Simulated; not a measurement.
# HfO2: pressure series

The parent structure is HfO$_{2}$ in the fluorite structure (space group Fm-3m, No. 225; a = 5.0585 Å).

Cell and atoms are relaxed at each pressure.

Levels (PAW): r2SCAN (500 eV, spin-orbit coupling left out); HSE06 (420 eV, spin-orbit coupling left out).

Band gaps by level, all at the geometries relaxed with r2SCAN:

```json
[
 {"case": "base", "r2SCAN": "4.30 eV", "HSE06": "5.41 eV"},
 {"case": "pressure −2 GPa", "r2SCAN": "4.28 eV", "HSE06": "5.39 eV"},
 {"case": "pressure −1 GPa", "r2SCAN": "4.29 eV", "HSE06": "5.40 eV"},
 {"case": "pressure 3 GPa", "r2SCAN": "4.33 eV", "HSE06": "5.44 eV"},
 {"case": "pressure 7 GPa", "r2SCAN": "4.37 eV", "HSE06": "___"},
 {"case": "pressure 15 GPa", "r2SCAN": "4.43 eV", "HSE06": "___"},
 {"case": "pressure 50 GPa", "r2SCAN": "4.66 eV", "HSE06": "5.79 eV"},
 {"case": "pressure 100 GPa", "r2SCAN": "4.84 eV", "HSE06": "6.02 eV"}
]
```

Task: Complete the table.

Result: 
- pressure 7 GPa, HSE06: 5.48 eV
- pressure 15 GPa, HSE06: 5.55 eV

Single points use the geometry relaxed with r2SCAN. HSE06 gaps are upper bounds (no full band path). Spin-orbit coupling, missing from the scalar runs, can matter with Hf. Load acts through the strain it causes; cell and atoms are relaxed under it. Stability against distortions was not tested. Competing high-pressure phases were not computed. This is not the structure that HfO2 has at room temperature and ambient pressure.
